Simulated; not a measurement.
The parent structure is ZrO2 (space group P2_1/c, No. 14).

```yaml
crystal:
  lattice:
    - [5.18987, 0.00000, 0.00000]
    - [0.00000, 5.24188, 0.00000]
    - [-0.90466, 0.00000, 5.30184]
  atoms:
    - { symbol: Zr, position: [0.27576, 0.04379, 0.21002] }
    - { symbol: Zr, position: [0.72424, 0.54379, 0.28998] }
    - { symbol: Zr, position: [0.72424, 0.95621, 0.78998] }
    - { symbol: Zr, position: [0.27576, 0.45621, 0.71002] }
    - { symbol: O, position: [0.06497, 0.32630, 0.35005] }
    - { symbol: O, position: [0.93503, 0.82630, 0.14995] }
    - { symbol: O, position: [0.93503, 0.67370, 0.64995] }
    - { symbol: O, position: [0.06497, 0.17370, 0.85005] }
    - { symbol: O, position: [0.45100, 0.75674, 0.47552] }
    - { symbol: O, position: [0.54900, 0.25674, 0.02448] }
    - { symbol: O, position: [0.54900, 0.24326, 0.52448] }
    - { symbol: O, position: [0.45100, 0.74326, 0.97552] }
```

Cartesian axes are those of the cell as printed.

The values are results of an electronic-structure code, PBE, PAW, cutoff 420 eV, spin-orbit coupling left out, not measurements.

For the base:

The valence-band top at Γ is 0.00, -0.19, -0.55 eV.

One thing is altered: biaxial strain −0.89 %, plane normal [001], relaxed out of plane (Cartesian); in-plane vectors clamped, the third vector and the atoms free.

Problem. What happens to the valley order?

Solution. The valley order (the lowest conduction-band minima on the path, energy above the VBM, named in the base's zone) amounts to Y₂ (1/2, 0, 0) 3.72 eV; A (1/2, 0, 1/2) 3.89 eV; Γ 4.15 eV.

Problem. Estimate the effect on the out-of-plane strain.

Solution. The out-of-plane strain comes out as +0.85 %.

Problem. What does the calculation give for the valence-band top at Γ after the change?

Solution. The valence-band top at Γ (three highest levels, from the VBM) changes from 0.00, -0.19, -0.55 eV to 0.00, -0.14, -0.49 eV.

Problem. Predict the new energy relative to the base.

Solution. The energy rises by 2.2 meV/atom.

The levels and masses belong to the bands next to the band gap. Whether these cells are dynamically stable was not tested.
